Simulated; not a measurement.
Start of a relaxation of (PbSe)8/(PbTe)10 rock salt (110) superlattice on PbTe:

```xyz
36
Lattice="4.6453 0.0000 0.0000 0.0000 6.5687 0.0000 0.0000 0.0000 40.1223" Properties=species:S:1:pos:R:3 pbc="T T T"
Pb     0.0000     0.0000     0.0000
Se     0.0000     3.2843     0.0000
Pb     2.3226     3.2843     2.1120
Se     2.3226     0.0000     2.1120
Pb     0.0000     0.0000     4.2240
Se     0.0000     3.2843     4.2240
Pb     2.3226     3.2843     6.3359
Se     2.3226     0.0000     6.3359
Pb     0.0000     0.0000     8.4479
Se     0.0000     3.2843     8.4479
Pb     2.3226     3.2843    10.5599
Se     2.3226     0.0000    10.5599
Pb     0.0000     0.0000    12.6719
Se     0.0000     3.2843    12.6719
Pb     2.3226     3.2843    14.7838
Se     2.3226     0.0000    14.7838
Pb     0.0000     0.0000    17.0011
Te     0.0000     3.2843    17.0011
Pb     2.3226     3.2843    19.3238
Te     2.3226     0.0000    19.3238
Pb     0.0000     0.0000    21.6464
Te     0.0000     3.2843    21.6464
Pb     2.3226     3.2843    23.9691
Te     2.3226     0.0000    23.9691
Pb     0.0000     0.0000    26.2917
Te     0.0000     3.2843    26.2917
Pb     2.3226     3.2843    28.6144
Te     2.3226     0.0000    28.6144
Pb     0.0000     0.0000    30.9370
Te     0.0000     3.2843    30.9370
Pb     2.3226     3.2843    33.2597
Te     2.3226     0.0000    33.2597
Pb     0.0000     0.0000    35.5823
Te     0.0000     3.2843    35.5823
Pb     2.3226     3.2843    37.9049
Te     2.3226     0.0000    37.9049
```

Method: PBE (plane waves to 420 eV, PAW). Spin–orbit coupling is left out. Its k-point mesh 7×5×1, Fermi–Dirac width 0.01 eV.

Held fixed: cell quantities a, b, angles; free forces relaxed under 0.02 eV/Å.

Task: What does it relax into, and how much energy is released?

Result: The energy falls by 0.052 eV, and the end has space group Pmmn, which the start had and the run cannot lower.

```xyz
36
Lattice="4.6453 0.0000 0.0000 0.0000 6.5687 0.0000 0.0000 0.0000 40.1450" Properties=species:S:1:pos:R:3 pbc="T T T"
Pb     0.0000     0.0000     0.0570
Se     0.0000     3.2843    -0.0317
Pb     2.3226     3.2843     2.0878
Se     2.3226     0.0000     2.1304
Pb     0.0000     0.0000     4.2452
Se     0.0000     3.2843     4.2087
Pb     2.3226     3.2843     6.3245
Se     2.3226     0.0000     6.3527
Pb     0.0000     0.0000     8.4677
Se     0.0000     3.2843     8.4396
Pb     2.3226     3.2843    10.5470
Se     2.3226     0.0000    10.5836
Pb     0.0000     0.0000    12.7044
Se     0.0000     3.2843    12.6618
Pb     2.3226     3.2843    14.7352
Se     2.3226     0.0000    14.8239
Pb     0.0000     0.0000    16.9508
Te     0.0000     3.2843    17.0549
Pb     2.3226     3.2843    19.3629
Te     2.3226     0.0000    19.3064
Pb     0.0000     0.0000    21.6393
Te     0.0000     3.2843    21.6788
Pb     2.3226     3.2843    23.9959
Te     2.3226     0.0000    23.9716
Pb     0.0000     0.0000    26.2960
Te     0.0000     3.2843    26.3172
Pb     2.3226     3.2843    28.6412
Te     2.3226     0.0000    28.6200
Pb     0.0000     0.0000    30.9413
Te     0.0000     3.2843    30.9656
Pb     2.3226     3.2843    33.2979
Te     2.3226     0.0000    33.2584
Pb     0.0000     0.0000    35.5743
Te     0.0000     3.2843    35.6308
Pb     2.3226     3.2843    37.9864
Te     2.3226     0.0000    37.8823
```
